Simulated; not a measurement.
Take SnS2 (space group P6_3mc, No. 186; a cell from a computed database, its experimental status unchecked; layered, stacked along the Cartesian z axis) as the base.

```yaml
crystal:
  lattice:
    - [3.66845, 0.00000, 0.00000]
    - [-1.83422, 3.17697, 0.00000]
    - [0.00000, 0.00000, 11.65022]
  atoms:
    - { symbol: Sn, position: [0.33333, 0.66667, 0.62508] }
    - { symbol: Sn, position: [0.66667, 0.33333, 0.12508] }
    - { symbol: S, position: [0.66667, 0.33333, 0.75190] }
    - { symbol: S, position: [0.33333, 0.66667, 0.25190] }
    - { symbol: S, position: [0.00000, 0.00000, 0.99802] }
    - { symbol: S, position: [0.00000, 0.00000, 0.49802] }
```

Calculations: unnamed code, PBE-D3(BJ), PAW, cutoff 420 eV, scalar-relativistic without spin-orbit coupling, earlier PAW set.

For the base:

The band gap comes out as 1.07 eV.

It is then changed as follows: every lattice vector is shortened by 5.18 %; the atoms relax in the strained cell.

Question: Estimate the effect on the largest internal atomic displacement.

Answer: The largest internal atomic displacement comes out as 0.122 Å.

Question: Estimate the effect on the band gap.

Answer: The band gap falls by 0.257 eV, from 1.07 eV to 0.82 eV.

Stability against distortions was not tested.
